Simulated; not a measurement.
Base system: WS2 (space group P6_3/mmc, No. 194; a = 3.1541 Å, c = 12.1408 Å; layered, stacked along the Cartesian z axis). Axes: x lies along a and z along c of the hexagonal cell.

Level of theory: Kohn–Sham DFT with the PBE-D3(BJ) functional, run with PAW and 420 eV plane waves, no spin-orbit coupling.

Base values:

| Property | Value |
|---|---|
| Shortest interatomic distance | 2.407 Å |
| Hole mass | 0.88 mₑ along c, 0.55 mₑ across (at Γ) |

Now apply this change: the cell is compressed by 1.80 % along x with no lateral relaxation, atoms relaxed at fixed cell.

### Question
What does the calculation give for the shortest interatomic distance and hole mass after the change?

### Answer
The shortest interatomic distance decreases by 0.0097 Å to 2.398 Å; the hole mass becomes 0.67 mₑ along x, 0.54 mₑ along y, 0.83 mₑ along z (at Γ) (base: 0.88 mₑ along c, 0.55 mₑ across (at Γ)).

With W present, leaving out spin-orbit coupling can change the band edges. The levels and masses belong to the bands next to the band gap. The cells carry an imposed strain or load. Effective masses come from finite differences of ±0.01 Å⁻¹. Stability against distortions was not tested.
